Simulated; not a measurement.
Report: BaTiO$_{3}$ (Pm-3m), hydrostatic pressure

Cell and atoms are relaxed with PBEsol to each stress (compression positive); bands and masses by PBEsol with spin-orbit coupling, rigid bands (plane waves, PAW).

```cif
data_BaO3Ti
_chemical_formula_sum 'Ba1 Ti1 O3'
_space_group_name_H-M_alt 'P 1'
_space_group_IT_number 1
_cell_length_a 3.96987
_cell_length_b 3.96987
_cell_length_c 3.96987
_cell_angle_alpha 90.000
_cell_angle_beta 90.000
_cell_angle_gamma 90.000
loop_
_space_group_symop_operation_xyz
  'x, y, z'
loop_
_atom_site_label
_atom_site_type_symbol
_atom_site_fract_x
_atom_site_fract_y
_atom_site_fract_z
_atom_site_occupancy
Ba1 Ba 0.50000 0.50000 0.50000 1
Ti1 Ti 0.00000 0.00000 0.00000 1
O1 O 0.50000 0.00000 0.00000 1
O2 O 0.00000 0.50000 0.00000 1
O3 O 0.00000 0.00000 0.50000 1
```

| stress (GPa) | ln(V/V₀) (%) | gap (eV) | mean mₑ* |
|---|---|---|---|
| -2.00 | 1.13 | 1.778 | 0.70 |
| 0 | 0 | 1.802 | 0.69 |
| 2.00 | -1.08 | 1.823 | 0.68 |
| 5.00 | -2.62 | 1.848 | 0.67 |
| 10.00 | -4.96 | 1.861 | 0.65 |

 Masses are conductivity masses at 300 K in electron masses, harmonic means over x, y and z.

Estimate the bulk modulus from the two loads next to zero.

B ≈ −Δp/Δln V = 4.00 GPa/2.21 % = 181 GPa (PBEsol), a mean over this interval.

How fast does the gap move on either side of zero load?

Under tension, (1.778 − 1.802) eV over -2.00 GPa = 12 meV/GPa, or about -2.1 eV per unit ln V; under compression, (1.848 − 1.802) eV over 5.00 GPa = 9 meV/GPa, or about -1.8 eV per unit ln V. The gap's rise flattens under compression: between 5 and 10 GPa it only goes from 1.848 to 1.861 eV. Band edges are resolved to about 0.002 eV, so this flattening is more than grid noise.

Masses are those of dilute carriers in rigid bands with one relaxation time, without polarons. Third decimals of gaps are kept for the arithmetic. Every relaxation keeps the starting phase (space group Pm-3m under this load), so a transition, a distortion that breaks the symmetry or fracture can't show.

BaTiO3 (Pm-3m) is not the form stable at room temperature and pressure; it is the high-temperature paraelectric form, here held cubic in a static calculation.
